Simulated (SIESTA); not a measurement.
# Input and output of a self-consistent single point for ZrCl₃ (P6_3/mcm, 8 atoms in the cell) (SIESTA)

Level of theory: LDA PW92, numerical atomic orbitals TZP, PseudoDojo LDA standard norm-conserving potentials (rewritten from UPF to PSML) (SIESTA).

Input as run:

```
# files in the folder: Zr.psml Cl.psml (PseudoDojo LDA standard)
SystemName  ZrCl3
SystemLabel siesta

NumberOfAtoms                8
NumberOfSpecies              2
%block ChemicalSpeciesLabel
  1 40 Zr
  2 17 Cl
%endblock ChemicalSpeciesLabel
LatticeConstant              6.535760 Ang
%block LatticeVectors
     1.000000000    0.000000000    0.000000000
    -0.500000000    0.866025374    0.000000000
     0.000000000    0.000000000    0.925468499
%endblock LatticeVectors
AtomicCoordinatesFormat      Ang
%block AtomicCoordinatesAndAtomicSpecies
     0.000000000    0.000000000    3.024320000  1
     0.000000000    0.000000000    0.000000000  1
     4.482812426    0.000000000    4.536480000  2
     2.052947574    0.000000000    1.512160000  2
     2.241406213    3.882229309    1.512160000  2
     1.026473787    1.777904691    4.536480000  2
    -2.241406213    3.882229309    4.536480000  2
    -1.026473787    1.777904691    1.512160000  2
%endblock AtomicCoordinatesAndAtomicSpecies

XC.functional                LDA
XC.authors                   PW92
PAO.BasisSize                TZP
PAO.EnergyShift              0.01 Ry
MeshCutoff                   350 Ry
%block kgrid.MonkhorstPack
    5   0   0  0.0
    0   5   0  0.0
    0   0   5  0.0
%endblock kgrid.MonkhorstPack
OccupationFunction           MP
OccupationMPOrder            0
ElectronicTemperature        0.1 eV

MaxSCFIterations             150
SCF.Mixer.Method             Pulay
SCF.Mixer.Weight             0.25
SCF.Mixer.History            6
SCF.DM.Tolerance             1.0E-04
Diag.ParallelOverK           true
WriteForces                  true
```

Log, with long lists cut:

```
reinit: Reading from file input.fdf

reinit: System Name: ZrCl3
reinit: System Label: siesta

coor:   Atomic-coordinates input format  =     Cartesian coordinates
coor:                                          (in Angstroms)

siesta: Atomic coordinates (Bohr) and species
siesta:      0.00000   0.00000   5.71514  1        1
siesta:      0.00000   0.00000   0.00000  1        2
siesta:      8.47129   0.00000   8.57270  2        3
siesta:      3.87951   0.00000   2.85757  2        4
siesta:      4.23564   7.33635   2.85757  2        5
siesta:      1.93975   3.35975   8.57270  2        6
siesta:     -4.23564   7.33635   8.57270  2        7
siesta:     -1.93975   3.35975   2.85757  2        8

siesta: System type = bulk

initatomlists: Number of atoms, orbitals, and projectors:      8   152   144

siesta: ******************** Simulation parameters ****************************
redata: Spin configuration                          = none
redata: Time-Reversal Symmetry                      = T
redata: Number of Atomic Species                    =        2
redata: Mesh Cutoff                                 =   350.0000 Ry
redata: Net charge of the system                    =     0.0000 |e|
redata: Min. number of SCF Iter                     =        0
redata: Max. number of SCF Iter                     =      150
redata: SCF convergence failure will abort job
redata: SCF mix quantity                            = Hamiltonian
redata: Mix DM or H after convergence               =   F
redata: Recompute H after scf cycle                 =   F
redata: Mix DM in first SCF step                    =   T
redata: No kicks to SCF
redata: DM Mixing Weight for Kicks                  =     0.5000
redata: Require Harris convergence for SCF          =   F
redata: Harris energy tolerance for SCF             =     0.000100 eV
redata: Require DM convergence for SCF              =   T
redata: DM tolerance for SCF                        =     0.000100
redata: Require EDM convergence for SCF             =   F
redata: EDM tolerance for SCF                       =     0.001000 eV
redata: Require H convergence for SCF               =   T
redata: Hamiltonian tolerance for SCF               =     0.001000 eV
redata: Require (free) Energy convergence for SCF   =   F
redata: (free) Energy tolerance for SCF             =     0.000100 eV
redata: Using DFT-D3 dispersion                     =   F
redata: Using Saved Data (generic)                  =   F
redata: Method of Calculation                       = Diagonalization
redata: Electronic Temperature                      =  1160.4518 K
redata: Number of TDED substeps                     =        3
redata: Dynamics option                             = Single-point calculation
redata: Save all siesta data in one NC              =   F
redata: ***********************************************************************

%block SCF.Mixers
  Pulay
%endblock SCF.Mixers

%block SCF.Mixer.Pulay
  # Mixing method
  method pulay
  variant stable

  # Mixing options
  weight 0.2500
  weight.linear 0.2500
  history 6
%endblock SCF.Mixer.Pulay

DM_history_depth set to one: no extrapolation allowed by default for geometry relaxation
Size of DM history Fstack: 1
Total number of electrons:    66.000000
Total ionic charge:    66.000000

* ProcessorY, Blocksize:    1  64

* Orbital distribution balance (max,min):   152   152

 Kpoints in:           75 . Kpoints trimmed:           63

siesta: k-grid: Number of k-points = 63
siesta: k-points from Monkhorst-Pack grid
siesta: k-cutoff (effective) =    15.122 Ang
siesta: k-point supercell and displacements
siesta: k-grid:     5     0     0      0.000
siesta: k-grid:     0     5     0      0.000
siesta: k-grid:     0     0     5      0.000

diag: Algorithm                                     = D&C
diag: Parallel over k                               =   F
diag: Use parallel 2D distribution                  =   F
diag: Parallel block-size                           = 64
diag: Parallel distribution                         =     1 x     1
diag: Used triangular part                          = Lower
diag: Absolute tolerance                            =  0.100E-15
diag: Orthogonalization factor                      =  0.100E-05
diag: Memory factor                                 =  1.0000

superc: Internal auxiliary supercell:     5 x     5 x     5  =     125
superc: Number of atoms, orbitals, and projectors:   1000  19000  18000

                        Single-point calculation

superc: Internal auxiliary supercell:     5 x     5 x     5  =     125
superc: Number of atoms, orbitals, and projectors:   1000  19000  18000

outcell: Unit cell vectors (Ang):
        6.535760    0.000000    0.000000
       -3.267880    5.660134    0.000000
        0.000000    0.000000    6.048640

outcell: Cell vector modules (Ang)   :    6.535760    6.535760    6.048640
outcell: Cell angles (23,13,12) (deg):     90.0000     90.0000    120.0000
outcell: Cell volume (Ang**3)        :    223.7590
new_DM -- step:     1
Initializing Density Matrix...

Attempting to read DM from file... Failed...
DM filled with atomic data:

InitMesh: MESH = 64 x 64 x 72 = 294912
InitMesh: Mesh cutoff (required, used) =   350.000   353.353 Ry

stepf: Methfessel-Paxton step function
       Using Hermite-Gauss polynomials of order  0

        iscf     Eharris(eV)        E_KS(eV)     FreeEng(eV)     dDmax    Ef(eV) dHmax(eV)
   scf:    1    -5446.395961    -5443.995789    -5443.995789  1.338760 -2.728135  5.860698
   scf:    2    -5445.896148    -5445.186810    -5445.186810  0.084221 -3.316296  2.159312
   scf:    3    -5445.539727    -5445.387444    -5445.387445  0.062371 -3.571965  0.697824
   scf:    4    -5445.473050    -5445.439807    -5445.439820  0.056878 -3.705959  0.101465
   scf:    5    -5445.441077    -5445.441053    -5445.441078  0.004396 -3.723920  0.088943
   scf:    6    -5445.436066    -5445.439858    -5445.439903  0.004420 -3.685797  0.154179
   scf:    7    -5445.441793    -5445.441497    -5445.441541  0.002117 -3.708367  0.009669
   scf:    8    -5445.441462    -5445.441492    -5445.441536  0.000364 -3.705328  0.013162
   scf:    9    -5445.441507    -5445.441504    -5445.441548  0.000151 -3.707046  0.000081
   scf:   10    -5445.441504    -5445.441504    -5445.441548  0.000004 -3.707037  0.000013

SCF Convergence by DM+H criterion
max |DM_out - DM_in|         :     0.0000039679
max |H_out - H_in|      (eV) :     0.0000134691
SCF cycle converged after 10 iterations

Using DM_out to compute the final energy and forces

siesta: E_KS(eV) =            -5445.4415

siesta: E_KS - E_eggbox =     -5445.4415

siesta: Atomic forces (eV/Ang):
     1   -0.000000   -0.000000    0.000000
     2    0.000000   -0.000000   -0.000000
     3    0.415917    0.000000   -0.000000
     4   -0.415917    0.000000    0.000000
     5    0.207958    0.360194   -0.000000
     6   -0.207958   -0.360194   -0.000000
     7   -0.207958    0.360194   -0.000000
     8    0.207958   -0.360194    0.000000
   Tot    0.000000   -0.000000    0.000000
   Max    0.415917
   Res    0.207958    sqrt( Sum f_i^2 / 3N )
   Max    0.415917    constrained

Stress tensor Voigt[x,y,z,yz,xz,xy] (kbar):       51.95       51.95       52.61        0.00       -0.00        0.00
(Free)E + p*V (eV/cell)    -5452.7277
Target enthalpy (eV/cell)    -5445.4415

siesta: Program's energy decomposition (eV):
siesta: Ebs     =     -1174.354425
siesta: Eions   =      9051.321360
siesta: Ena     =      2462.380860
siesta: Ekin    =      1696.166962
siesta: Enl     =       656.335255
siesta: Eso     =         0.000000
siesta: Edftu   =         0.000000
siesta: DEna    =        61.236073
siesta: DUscf   =         1.502868
siesta: DUext   =         0.000000
siesta: Ex      =     -1134.514480
siesta: Ec      =      -137.227681
siesta: Exc     =     -1271.742161
siesta: Eharris =     -5445.441504
siesta: Etot    =     -5445.441504
siesta: FreeEng =     -5445.441548

siesta: Atomic forces (eV/Ang):
siesta:      1   -0.000000   -0.000000    0.000000
siesta:      2    0.000000   -0.000000   -0.000000
siesta:      3    0.415917    0.000000   -0.000000
siesta:      4   -0.415917    0.000000    0.000000
siesta:      5    0.207958    0.360194   -0.000000
siesta:      6   -0.207958   -0.360194   -0.000000
siesta:      7   -0.207958    0.360194   -0.000000
siesta:      8    0.207958   -0.360194    0.000000
siesta: ----------------------------------------
siesta:    Tot    0.000000   -0.000000    0.000000

siesta: Stress tensor (static) (eV/Ang**3):
siesta:     0.032424    0.000000   -0.000000
siesta:     0.000000    0.032424    0.000000
siesta:    -0.000000    0.000000    0.032839

siesta: Cell volume =        223.759017 Ang**3

siesta: Pressure (static):
siesta:                Solid            Molecule  Units
siesta:          -0.00035465         -0.00040384  Ry/Bohr**3
siesta:          -0.03256241         -0.03707897  eV/Ang**3
siesta:         -52.17072611        -59.40705566  kBar
```

The run converged in 10 iterations.

The starting cell comes from a database of computed structures (which also holds hypothetical and non-ambient phases and stackings), without a prior relaxation at this level. Values carry the incompleteness of an atom-centred basis. With a pressure of about -5 GPa the cell is away from its equilibrium volume at this level.
